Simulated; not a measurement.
**A computed series for BP: response to strain**

The reference is BP in the zinc blende structure (space group F-43m, No. 216).

```
BP
1.0
    0.00000     2.26010     2.26010
    2.26010     0.00000     2.26010
    2.26010     2.26010     0.00000
B P
1 1
Direct
  0.00000   0.00000   0.00000
  0.25000   0.25000   0.25000
```

Cartesian axes are those of the cell as printed.

Strains are applied to the cell and any free atomic positions relax; under biaxial strain the out-of-plane vector relaxes too.

All numbers come from PBEsol, scalar-relativistic without spin-orbit coupling.

Candidates:
(a) biaxial strain −0.42 %, plane normal [111], relaxed out of plane
(b) biaxial strain −0.83 %, plane normal [111], relaxed out of plane
(c) biaxial strain +0.42 %, plane normal [111], relaxed out of plane
(d) biaxial strain −2.08 %, plane normal [111], relaxed out of plane

Notes on the quantities. in-plane stress: mean in-plane stress (compression positive).

Order them by in-plane stress, lowest first.

(c) biaxial strain +0.42 %, plane normal [111], relaxed out of plane (-1.9 GPa), (a) biaxial strain −0.42 %, plane normal [111], relaxed out of plane (+1.9 GPa), (b) biaxial strain −0.83 %, plane normal [111], relaxed out of plane (+3.9 GPa), (d) biaxial strain −2.08 %, plane normal [111], relaxed out of plane (+10.3 GPa)

Stability against distortions was not tested.
